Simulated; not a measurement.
Input and output of a self-consistent single point for C (R-3m, 2 atoms in the cell) (unnamed code).

Method of the run: PBE (plane waves, PAW; the unnamed code).

```xyz
2
Lattice="0.0000 1.7924 1.7924 1.7924 0.0000 1.7924 1.7924 1.7924 0.0000" Properties=species:S:1:pos:R:3 pbc="T T T"
C      0.0289     0.0289     0.0289
C      0.8962     0.8962     0.8962
```

Reference input (self-consistent single point, DFT, PBE, plane waves, default PAW files): basis.ecutwfc = 420 eV; kpoints.mp_grid.grid = 12 12 12; hamiltonian.xc = pbe; hamiltonian.pseudopotentials = {kind: paw} (the program's default PAW files); scf.occupations.method = fermi_dirac; scf.occupations.width = 0.01 eV. This run's input differs from it in these lines:

Unnamed-code input:
```diff
@@ -16,3 +16,3 @@
 scf:
-  occupations: { method: fermi_dirac, width: 0.01 }
+  occupations: { method: fermi_dirac, width: 1.0 }
 output:
```

The program printed (abridged):

```
SCF iter   1: F=—  HF=-501.625482 eV  |F-HF|=—  |Δ(HF+E_count)|=         —  Δρ=2.23e-3  dr2=1.73e-4  ethr=1.77e-3  ⟨swp⟩=5.1  Hψ=10811  notcnv=0
all-band conjugate gradients solve this SCF's bands
preconditioner: auto → none
SCF iter   2: F=—  HF=-501.625550 eV  |F-HF|=—  |Δ(HF+E_count)|=   6.79e-5  Δρ=1.10e-3  dr2=3.49e-5  ethr=2.17e-6  ⟨swp⟩=2.0  Hψ=3793  notcnv=0
SCF iter   3: F=—  HF=-501.625626 eV  |F-HF|=—  |Δ(HF+E_count)|=   7.64e-5  Δρ=1.48e-4  dr2=1.40e-6  ethr=4.36e-7  ⟨swp⟩=2.7  Hψ=2952  notcnv=0
SCF iter   4: F=—  HF=-501.625627 eV  |F-HF|=—  |Δ(HF+E_count)|=   5.43e-7  Δρ=5.13e-5  dr2=2.23e-7  ethr=1.75e-8  ⟨swp⟩=2.0  Hψ=2694  notcnv=0
iter 5 did not close the SCF: its close was put off for the readings that it lacked (scf_convergence_deferred on its scf_iter line)
SCF iter   5: F=-501.625627 eV  HF=-501.625627 eV  |F-HF|=3.09e-10  |Δ(HF+E_count)|=   2.51e-8  Δρ=4.07e-6  dr2=1.74e-9  ethr=2.79e-9  ⟨swp⟩=2.6  Hψ=2786  notcnv=0
SCF iter   6: F=-501.625627 eV  HF=-501.625627 eV  |F-HF|=5.68e-13  |Δ(HF+E_count)|=  5.31e-10  Δρ=1.68e-7  dr2=1.99e-12  ethr=2.18e-11  ⟨swp⟩=1.3  Hψ=5603  notcnv=0
SCF 1 converged in 6 iterations: F = -501.625627 eV  dr2 = 1.99e-12
Free energy (F): -501.625627 eV
Internal energy: -501.345919 eV  (E = F + TS)
E sigma→0 (E₀):  -501.485773 eV
Entropy (-TS):   -0.279708 eV (-139.854 meV/atom)
Fermi energy:    14.869211 eV
--- Forces (eV/Å), atoms counted from 1 ---
  atom   1  C     -1.02789500    -1.02789500    -1.02789500
  atom   2  C      1.02789500     1.02789500     1.02789500
--- Stress (GPa, compression-positive) ---
       -1.803246       1.498187       1.498187
        1.498187      -1.803246       1.498187
        1.498187       1.498187      -1.803246
  P = ⅓ Tr σ = -1.8032 GPa (-18.032 kbar)
  The stress holds the Pulay correction. Without it, at fixed plane waves, as pw.x and ABINIT print it: P = -2.8420 GPa
```

The run converged in 6 iterations. Against the reference run the free energy falls by 29.7 meV/atom, the pressure goes from -3.80 to -1.80 GPa and the largest force goes from 1.962 to 1.780 eV/Å.

The starting cell has typed, rounded lattice constants, without a prior relaxation at this level. Its lattice was rescaled by up to half a per cent. One atom was moved a little off its site on purpose. Forces in this geometry exceed 1 eV/Å. The unnamed code's pressure includes its estimate of the finite-basis (Pulay) stress. Without the estimate this run gives -2.84 GPa.
